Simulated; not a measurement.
Results of PBE-D3(BJ) (plane waves, PAW) for BeI₂ (Ibam, No. 72).

Run with plane-wave cutoff 500 eV, scalar-relativistic PAW data made under PBE.

Computed at the level's own relaxed cell.

**Question.** What does this level give for the equilibrium volume per atom?

**Answer.** 
- equilibrium volume per atom = 33.23 Å³/atom

Spin–orbit coupling is not included.

Static lattice: no zero-point or thermal effects.

The program is a quantum-chemistry and plane-wave code.
